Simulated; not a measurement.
## MgSe, pressure series

Base system: MgSe in the rock salt structure (space group Fm-3m, No. 225; a = 5.472 Å).

Cell and atoms are relaxed at each pressure.

Calculations: r2SCAN, no spin-orbit coupling.

```tsv
case	shortest interatomic distance	width of the top valence band	smallest direct gap	band gap
base	5.171 bohr	2.47 eV	3.44 eV	2.48 eV
pressure −2 GPa	5.226 bohr	2.38 eV	3.21 eV	2.42 eV
pressure −1 GPa	5.197 bohr	2.43 eV	3.33 eV	2.45 eV
pressure 0.9 GPa	5.148 bohr	2.51 eV	3.53 eV	2.50 eV
pressure 2.1 GPa	5.119 bohr	2.57 eV	3.66 eV	2.53 eV
pressure 4.5 GPa	5.068 bohr	2.66 eV	3.89 eV	2.58 eV
pressure 9 GPa	4.986 bohr	2.83 eV	4.28 eV	2.66 eV
pressure 15 GPa	4.898 bohr	3.02 eV	4.74 eV	2.75 eV
pressure 22.5 GPa	___	___	___	___
pressure 30 GPa	4.734 bohr	3.42 eV	5.47 eV	2.91 eV
```

Problem. Complete the table.

Solution. 
- pressure 22.5 GPa, shortest interatomic distance: 4.808 bohr
- pressure 22.5 GPa, width of the top valence band: 3.23 eV
- pressure 22.5 GPa, smallest direct gap: 5.24 eV
- pressure 22.5 GPa, band gap: 2.84 eV

Load acts through the strain it causes; cell and atoms are relaxed under it. Whether these cells are dynamically stable was not tested. Competing high-pressure phases were not computed.
